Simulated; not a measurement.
Consider the following.

End structure of Cl on the unreconstructed (0001) surface of Ti2AlC (top plane Al), one in a 1x1 cell, started at the site 'hollow Al-Al-Al over C at depth 3.4 Å':

```xyz
10
Lattice="3.0660 0.0000 0.0000 -1.5330 2.6552 0.0000 0.0000 0.0000 33.0000" Properties=species:S:1:pos:R:3 pbc="T T T"
Al     0.0000     1.7702     9.6722
Ti     1.5330     0.8851    11.9086
C      0.0000     0.0000    13.0707
Ti     0.0000     1.7702    14.2091
Al     1.5330     0.8851    16.5013
Ti     0.0000     1.7702    18.7914
C      0.0000     0.0000    19.9389
Ti     1.5330     0.8851    21.0700
Al     0.0000     1.7702    23.3076
Cl    -1.5330     2.6552    25.0095
```

Model: 10-atom slab, 13.7 Å thick at the start under the adsorbate, 10x10x1 mesh, Fermi-Dirac 0.1 eV, dipole correction, 4 atoms held, the rest relaxed; start symmetry kept, larger cells not searched; no spin, no spin-orbit, no U, no dispersion correction.

A negative energy means that adsorption releases energy.

Problem. Predict the change of the work function from PBE.

Solution. 0.46 eV

Problem. What is the computed work function of the top face (PBE)?

Solution. 4.64 eV

Problem. Give the adsorption energy against ½ Cl2(g) at the level PBE.

Solution. -1.87 eV
